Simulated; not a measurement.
Consider the energy of the reaction as written. Reaction: 2 cell B → cell A. The sign is products less reactants.

Cell A: a sheet of composition Zn2, 2 atoms, hexagonal cell of 4.38 Å (16.6 Å²), symmetry P-3m1, 0.0 Å thick under 17 Å of vacuum, in-plane vectors relaxed; planes from bottom to top: Zn2, all atoms in one plane; a model cell; spin state with PBE: run without spin, k-point mesh 18×18×1.
```yaml
crystal:
  lattice:
    - [4.37883, 0.00000, 0.00000]
    - [-2.18942, 3.79218, 0.00000]
    - [0.00000, 0.00000, 16.87443]
  atoms:
    - { symbol: Zn, position: [0.33333, 0.66667, 0.50049] }
    - { symbol: Zn, position: [0.66667, 0.33333, 0.49951] }
```

Cell B: a sheet of composition Zn laid out as a (0001) plane of Zn (hcp, P6₃/mmc), 1 atom, hexagonal cell of 2.64 Å (6.1 Å²), symmetry P6/mmm, 0.0 Å thick under 16 Å of vacuum, in-plane vectors held at the crystal's; planes from bottom to top: Zn; all atoms within 0.5 Å of the crystal's sites, so no reconstruction; a model cell; spin state with PBE: run without spin, k-point mesh 20×20×1.
```xyz
1
Lattice="2.6439 0.0000 0.0000 -1.3219 2.2897 0.0000 0.0000 0.0000 16.0000" Properties=species:S:1:pos:R:3 pbc="T T T"
Zn     0.0000     0.0000     8.0000
```

Computed with an electronic-structure code (plane waves, PAW), its PAW set soft_1, cutoff 420 eV, 500 eV for r2SCAN. The structures are at rest with PBE, within the held lattices; other levels are single points on them. Neutral cells; Fermi-Dirac smearing of at most 0.10 eV in the solids, energies taken to zero width. The lattices are those relaxed with PBE or held as stated, so at other levels the solids can be strained, which adds to the spread. A dispersion term (D3(BJ), or D4 for r2SCAN) was computed beside these levels and is taken off wherever the name lacks it. Static lattices, no vibrational contributions. The cells' k-point meshes differ in density, so the last digit is unsettled. Cell A has symmetry P-3m1 and got no random move, so less symmetric positions, which may lie lower, weren't tried. Cell B has symmetry P6/mmm and got no random move, so less symmetric positions, which may lie lower, weren't tried.

Q: What value does r2SCAN give?

A: 1.04 eV, for 2 cell B → cell A.

Q: How does the value move with the functional?

A: 
| Method | value (eV) | less r2SCAN |
|---|---|---|
| PBE | 0.81 | -0.23 |

The levels span 0.23 eV, from PBE (0.81) to r2SCAN (1.04).

The program is a quantum-chemistry and plane-wave code.
